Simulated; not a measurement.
Cell A: a supercell of 72 sites of SiC (4H, P6₃mc) with Be on a Si site (4 C at 1.81–1.95 Å); spin state with PBE: run without spin, k-point mesh 3×3×2.
```yaml
crystal:
  lattice:
    - [9.28236, 0.00000, 0.00000]
    - [-4.64118, 8.03876, 0.00000]
    - [0.00000, 0.00000, 10.12934]
  atoms:
    - { symbol: Si, position: [0.22226, 0.11119, 0.93824] }
    - { symbol: Si, position: [0.11375, 0.22544, 0.43724] }
    - { symbol: Si, position: [0.00003, 0.99997, 0.68770] }
    - { symbol: Si, position: [0.99994, 0.00006, 0.18817] }
    - { symbol: C, position: [0.22207, 0.11080, 0.75046] }
    - { symbol: C, position: [0.11111, 0.22243, 0.24977] }
    - { symbol: C, position: [0.99997, 0.00003, 0.50036] }
    - { symbol: C, position: [0.99994, 0.00006, 0.00079] }
    - { symbol: Si, position: [0.22249, 0.44458, 0.93804] }
    - { symbol: Si, position: [0.11375, 0.55498, 0.43724] }
    - { symbol: Si, position: [0.00055, 0.33361, 0.68788] }
    - { symbol: Si, position: [0.00027, 0.33347, 0.18786] }
    - { symbol: C, position: [0.22210, 0.44438, 0.75009] }
    - { symbol: C, position: [0.11111, 0.55535, 0.24977] }
    - { symbol: C, position: [0.99973, 0.33320, 0.50058] }
    - { symbol: C, position: [0.00001, 0.33334, 0.00044] }
    - { symbol: Si, position: [0.22226, 0.77774, 0.93824] }
    - { symbol: Si, position: [0.11111, 0.88889, 0.43748] }
    - { symbol: Si, position: [0.00003, 0.66673, 0.68770] }
    - { symbol: Si, position: [0.99994, 0.66656, 0.18817] }
    - { symbol: C, position: [0.22207, 0.77793, 0.75046] }
    - { symbol: C, position: [0.11111, 0.88889, 0.24971] }
    - { symbol: C, position: [0.99997, 0.66660, 0.50036] }
    - { symbol: C, position: [0.99994, 0.66654, 0.00079] }
    - { symbol: Si, position: [0.55560, 0.11113, 0.93807] }
    - { symbol: Si, position: [0.44502, 0.22544, 0.43724] }
    - { symbol: Si, position: [0.33327, 0.99997, 0.68770] }
    - { symbol: Si, position: [0.33344, 0.00006, 0.18817] }
    - { symbol: C, position: [0.55561, 0.11114, 0.74987] }
    - { symbol: C, position: [0.44465, 0.22243, 0.24977] }
    - { symbol: C, position: [0.33340, 0.00003, 0.50036] }
    - { symbol: C, position: [0.33346, 0.00006, 0.00079] }
    - { symbol: Si, position: [0.55542, 0.44458, 0.93804] }
    - { symbol: Be, position: [0.44444, 0.55556, 0.43018] }
    - { symbol: Si, position: [0.33399, 0.33465, 0.68603] }
    - { symbol: Si, position: [0.33505, 0.33678, 0.18929] }
    - { symbol: C, position: [0.55562, 0.44438, 0.75009] }
    - { symbol: C, position: [0.44444, 0.55556, 0.25104] }
    - { symbol: C, position: [0.33196, 0.33058, 0.50201] }
    - { symbol: C, position: [0.33318, 0.33302, 0.00073] }
    - { symbol: Si, position: [0.55542, 0.77751, 0.93804] }
    - { symbol: Si, position: [0.44502, 0.88625, 0.43724] }
    - { symbol: Si, position: [0.33399, 0.66601, 0.68603] }
    - { symbol: Si, position: [0.33505, 0.66495, 0.18929] }
    - { symbol: C, position: [0.55562, 0.77790, 0.75009] }
    - { symbol: C, position: [0.44465, 0.88889, 0.24977] }
    - { symbol: C, position: [0.33196, 0.66804, 0.50201] }
    - { symbol: C, position: [0.33318, 0.66682, 0.00073] }
    - { symbol: Si, position: [0.88887, 0.11113, 0.93807] }
    - { symbol: Si, position: [0.77778, 0.22222, 0.43771] }
    - { symbol: Si, position: [0.66639, 0.99945, 0.68788] }
    - { symbol: Si, position: [0.66653, 0.99973, 0.18786] }
    - { symbol: C, position: [0.88886, 0.11114, 0.74987] }
    - { symbol: C, position: [0.77778, 0.22222, 0.24981] }
    - { symbol: C, position: [0.66680, 0.00027, 0.50058] }
    - { symbol: C, position: [0.66666, 0.99999, 0.00044] }
    - { symbol: Si, position: [0.88887, 0.44440, 0.93807] }
    - { symbol: Si, position: [0.77456, 0.55498, 0.43724] }
    - { symbol: Si, position: [0.66639, 0.33361, 0.68788] }
    - { symbol: Si, position: [0.66653, 0.33347, 0.18786] }
    - { symbol: C, position: [0.88886, 0.44439, 0.74987] }
    - { symbol: C, position: [0.77757, 0.55535, 0.24977] }
    - { symbol: C, position: [0.66680, 0.33320, 0.50058] }
    - { symbol: C, position: [0.66666, 0.33334, 0.00044] }
    - { symbol: Si, position: [0.88881, 0.77774, 0.93824] }
    - { symbol: Si, position: [0.77456, 0.88625, 0.43724] }
    - { symbol: Si, position: [0.66535, 0.66601, 0.68603] }
    - { symbol: Si, position: [0.66322, 0.66495, 0.18929] }
    - { symbol: C, position: [0.88920, 0.77793, 0.75046] }
    - { symbol: C, position: [0.77757, 0.88889, 0.24977] }
    - { symbol: C, position: [0.66942, 0.66804, 0.50201] }
    - { symbol: C, position: [0.66698, 0.66682, 0.00073] }
```

Cell B: a supercell of 72 sites of SiC (4H, P6₃mc) with Be on a C site (4 Si at 2.00–2.06 Å); spin state with PBE: run without spin, k-point mesh 3×3×2.
```
CELL_PARAMETERS angstrom
      9.28236     0.00000     0.00000
     -4.64118     8.03876     0.00000
      0.00000     0.00000    10.12934
ATOMIC_POSITIONS crystal
  Si 0.22285 0.11270 0.93902
  Si 0.10817 0.22075 0.43537
  Si 0.99945 0.00055 0.68720
  Si 0.99977 0.00023 0.18700
  C  0.22071 0.10921 0.75029
  C  0.10824 0.22079 0.25000
  C  0.99997 0.00003 0.50050
  C  0.00009 0.99991 0.99996
  Si 0.22285 0.44349 0.93902
  Si 0.11110 0.55554 0.43744
  Si 0.99945 0.33223 0.68720
  Si 0.99977 0.33288 0.18700
  C  0.22071 0.44484 0.75029
  C  0.11101 0.55536 0.24947
  C  0.99997 0.33328 0.50050
  C  0.00009 0.33351 0.99996
  Si 0.22222 0.77778 0.93763
  Si 0.11110 0.88890 0.43744
  Si 0.00018 0.66676 0.68778
  Si 0.99981 0.66657 0.18748
  C  0.22222 0.77778 0.74963
  C  0.11101 0.88899 0.24947
  C  0.00013 0.66673 0.50065
  C  0.99979 0.66656 0.99992
  Si 0.55651 0.11270 0.93902
  Si 0.44394 0.22122 0.43685
  Si 0.33324 0.99982 0.68778
  Si 0.33343 0.00019 0.18748
  C  0.55516 0.10921 0.75029
  C  0.44411 0.22155 0.25022
  C  0.33327 0.99987 0.50065
  C  0.33344 0.00021 0.99992
  Si 0.55556 0.44444 0.95423
  Si 0.44394 0.55606 0.43685
  Si 0.31883 0.32608 0.67869
  Si 0.33098 0.33216 0.19121
  Be 0.55556 0.44444 0.75725
  C  0.44411 0.55589 0.25022
  C  0.32968 0.33151 0.49442
  C  0.32853 0.33093 0.00748
  Si 0.55651 0.77715 0.93902
  Si 0.44446 0.88890 0.43744
  Si 0.33324 0.66676 0.68778
  Si 0.33343 0.66657 0.18748
  C  0.55516 0.77929 0.75029
  C  0.44464 0.88899 0.24947
  C  0.33327 0.66673 0.50065
  C  0.33344 0.66656 0.99992
  Si 0.88889 0.11111 0.93831
  Si 0.77925 0.22075 0.43537
  Si 0.66777 0.00055 0.68720
  Si 0.66712 0.00023 0.18700
  C  0.88889 0.11111 0.74997
  C  0.77921 0.22079 0.25000
  C  0.66672 0.00003 0.50050
  C  0.66649 0.99991 0.99996
  Si 0.88730 0.44349 0.93902
  Si 0.77878 0.55606 0.43685
  Si 0.67392 0.32608 0.67869
  Si 0.66784 0.33216 0.19121
  C  0.89079 0.44484 0.75029
  C  0.77845 0.55589 0.25022
  C  0.66849 0.33151 0.49442
  C  0.66907 0.33093 0.00748
  Si 0.88730 0.77715 0.93902
  Si 0.77925 0.89183 0.43537
  Si 0.67392 0.68117 0.67869
  Si 0.66784 0.66902 0.19121
  C  0.89079 0.77929 0.75029
  C  0.77921 0.89176 0.25000
  C  0.66849 0.67032 0.49442
  C  0.66907 0.67147 0.00748
```

Cell C: a supercell of 72 sites of SiC (4H, P6₃mc) with Be off the lattice sites (3 C at 1.79 Å and 6 Si at 2.19–2.35 Å); spin state with PBE: run without spin, k-point mesh 3×3×2.
```xyz
73
Lattice="9.2824 0.0000 0.0000 -4.6412 8.0388 0.0000 0.0000 0.0000 10.1293" Properties=species:S:1:pos:R:3 pbc="T T T"
Si     1.5461     0.8792     9.4934
Si    -0.0043     1.7838     4.4638
Si    -0.0001     0.0000     6.9715
Si     0.0022    -0.0013     1.9048
C      1.5487     0.8863     7.6029
C     -0.0186     1.7755     2.5472
C      0.0006    -0.0004     5.0736
C     -0.0010     0.0005     0.0111
Si    -0.0124     3.5788     9.4934
Si    -1.5470     4.4663     4.4558
Si    -1.5470     2.6793     6.9715
Si    -1.5470     2.6820     1.9048
C     -0.0051     3.5775     7.6029
C     -1.5470     4.4618     2.5437
C     -1.5470     2.6801     5.0736
C     -1.5470     2.6783     0.0111
Si    -1.5470     6.2523     9.5117
Si    -3.0937     7.1452     4.4558
Si    -3.0889     5.3620     6.9777
Si    -3.0907     5.3610     1.9060
C     -1.5470     6.2523     7.6138
C     -3.0976     7.1475     2.5437
C     -3.0914     5.3606     5.0797
C     -3.0979     5.3569     0.0151
Si     4.6422     0.8792     9.4934
Si     3.0942     1.8076     4.4935
Si     3.0942    -0.0060     6.9777
Si     3.0942    -0.0040     1.9060
C      4.6396     0.8863     7.6029
C      3.0942     1.8239     2.5441
C      3.0942    -0.0032     5.0797
C      3.0942     0.0043     0.0151
Si     3.0942     3.5727     9.5005
Si     1.5656     4.4552     4.4935
Si     1.5377     2.6741     6.9931
Si     1.4559     2.6268     1.8279
C      3.0942     3.5727     7.6061
C      1.5797     4.4471     2.5441
C      1.5239     2.6661     5.1062
C      1.5392     2.6749    -0.0207
Si     1.5356     6.2600     9.4934
Si    -0.0003     7.1452     4.4558
Si    -0.0051     5.3620     6.9777
Si    -0.0033     5.3610     1.9060
C      1.5404     6.2543     7.6029
C      0.0036     7.1475     2.5437
C     -0.0027     5.3606     5.0797
C      0.0039     5.3569     0.0151
Si     7.7354     0.8931     9.5017
Si     6.1926     1.7838     4.4638
Si     6.1884     0.0000     6.9715
Si     6.1862    -0.0013     1.9048
C      7.7354     0.8931     7.6000
C      6.2069     1.7755     2.5472
C      6.1878    -0.0004     5.0736
C      6.1894     0.0005     0.0111
Si     6.2008     3.5788     9.4934
Si     4.6228     4.4552     4.4935
Si     4.6507     2.6741     6.9931
Si     4.7325     2.6268     1.8279
C      6.1934     3.5775     7.6029
C      4.6086     4.4471     2.5441
C      4.6645     2.6661     5.1062
C      4.6492     2.6749    -0.0207
Si     4.6527     6.2600     9.4934
Si     3.0942     7.1505     4.4638
Si     3.0942     5.3700     6.9931
Si     3.0942     5.4644     1.8279
C      4.6480     6.2543     7.6029
C      3.0942     7.1670     2.5472
C      3.0942     5.3859     5.1062
C      3.0942     5.3682    -0.0207
Be     3.0942     3.5727     2.9361
```

Plane-wave PAW calculations with the program, its default PAW set, cutoff 420 eV. The structures are at rest with PBE, within the held lattices. Neutral cells; Fermi-Dirac smearing of at most 0.05 eV in the solids, energies taken to zero width. Larger cells are relaxed from a start prepared with the learned potential CHGNet, on a coarser mesh till forces fall under 0.03 eV/Å, which some starts already meet. The structures are the rest points that the relaxations reached, not proven lowest. Values are for these cell sizes. A dispersion term ran beside these levels; it doesn't touch the electrons. Electrons of density maxima off the nuclei are shared among the atoms. Mean over the atoms, with the range where they differ; positive means electrons lost.

Q: Put the candidates in order of Bader charge of Be (e), lowest first, for PBE.

A: B (1.30), C (1.37), A (1.61)
